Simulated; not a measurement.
The reference is GeS in the GeS type structure (space group Pnma, No. 62; layered, stacked along the Cartesian x axis).

```yaml
crystal:
  lattice:
    - [10.66092, 0.00000, 0.00000]
    - [0.00000, 3.68123, 0.00000]
    - [0.00000, 0.00000, 4.35573]
  atoms:
    - { symbol: Ge, position: [0.62456, 0.75000, 0.63494] }
    - { symbol: Ge, position: [0.87544, 0.25000, 0.13494] }
    - { symbol: Ge, position: [0.37544, 0.25000, 0.36506] }
    - { symbol: Ge, position: [0.12456, 0.75000, 0.86506] }
    - { symbol: S, position: [0.34932, 0.75000, 0.99502] }
    - { symbol: S, position: [0.15068, 0.25000, 0.49502] }
    - { symbol: S, position: [0.65068, 0.25000, 0.00498] }
    - { symbol: S, position: [0.84932, 0.75000, 0.50498] }
```

Cartesian axes are those of the cell as printed.

The values are results of DFT with PBE-D3(BJ), PAW potentials and a 420 eV plane-wave cutoff, without spin-orbit coupling, not measurements.

Base values:

```
Property    Result
--------  --------
Band gap   1.24 eV
Pressure  0.00 GPa
```

Perturbation: the symmetric strain tensor [0.0088 0.0148 0.0047; 0.0148 0.0079 0.0083; 0.0047 0.0083 -0.0057]; the atoms relax in the strained cell.

Task: Predict the new largest internal atomic displacement.

Result: The largest internal atomic displacement amounts to 0.042 Å.

Task: What happens to the band gap?

Result: The band gap decreases by 0.02 eV, from 1.24 eV to 1.22 eV.

Task: What happens to the pressure?

Result: The pressure (mean of the normal stresses, compression positive) goes from zero to -0.62 GPa.

Stability against distortions was not tested. The D3 term's C6 switches between coordination references near this geometry, which can add small steps to energies.
